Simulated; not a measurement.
Consider a 32-atom cell of (Ge,Sn) started in the diamond structure, site fractions Ge 0.500, Sn 0.500, short-range order +0.38 among the nearest mixed sites of the first mixed sublattice (0 is random, a negative value favours unlike neighbours), space group P1 at the end. Its start:

```
CELL_PARAMETERS angstrom
     -5.72736     6.15355     5.40516
      6.70528    -6.66609     6.85897
      5.07670     6.04512    -5.92100
ATOMIC_POSITIONS crystal
  Ge 0.97369 0.29251 0.72875
  Ge 0.00379 0.51765 0.52186
  Ge 0.02122 0.74560 0.28254
  Sn 0.19877 0.95787 0.79610
  Sn 0.12563 0.98663 0.09874
  Sn 0.05813 0.16805 0.38918
  Ge 0.25897 0.51674 0.21302
  Ge 0.47621 0.74015 0.68243
  Ge 0.29712 0.72211 0.00446
  Sn 0.54528 0.06140 0.66016
  Sn 0.51054 0.18361 0.38860
  Sn 0.77523 0.65078 0.77160
  Sn 0.49253 0.40749 0.91904
  Ge 0.74217 0.77998 0.47545
  Ge 0.73969 0.91686 0.21407
  Sn 0.84815 0.25069 0.03245
  Ge 0.26176 0.48176 0.94419
  Ge 0.26079 0.74519 0.76249
  Sn 0.22239 0.04101 0.54214
  Sn 0.54151 0.20724 0.06699
  Sn 0.32673 0.32600 0.25144
  Sn 0.39896 0.46825 0.63135
  Ge 0.48313 0.77537 0.43816
  Sn 0.76967 0.94463 0.95438
  Ge 0.51834 0.92528 0.29112
  Sn 0.78087 0.40079 0.82223
  Sn 0.72365 0.52170 0.41242
  Ge 0.04620 0.70523 0.02373
  Ge 0.73582 0.69448 0.19245
  Sn 0.96767 0.06198 0.74268
  Ge 0.85024 0.26131 0.45261
  Ge 0.04517 0.54168 0.29314
```

The mixing enthalpy is taken against the end members in the diamond type, relaxed in the same cell and mesh.

Method: PBE (plane waves to 420 eV, PAW). No spin–orbit coupling. Its k-point mesh 3×3×3, Fermi–Dirac width 0.01 eV.

```tsv
end member	weight	volume per atom (Å³)	PBE gap (eV)
Ge	0.500	23.89	0.00
Sn	0.500	36.76	0.00
```

**Question.** Predict the alloy's volume, bond lengths, mixing enthalpy and gap.

**Answer.** 
| Property | Result |
|---|---|
| volume per atom | 30.00 Å³ |
| Ge–Ge bonds (within 1.22 times the sum of covalent radii) | 2.575 Å on average, from 2.525 to 2.638 (22) |
| Sn–Sn bonds (within 1.22 times the sum of covalent radii) | 2.833 Å on average, from 2.814 to 2.859 (22) |
| Ge–Sn bonds (within 1.22 times the sum of covalent radii) | 2.685 Å on average, from 2.652 to 2.726 (20) |
| mixing enthalpy per site of the mixed sublattice | 60 meV |
| departure of the mean lattice parameter from Vegard's line | under 0.15 %, inside the noise of the relaxations |
| PBE gap over the mesh and listed points off it | closed or nearly so |
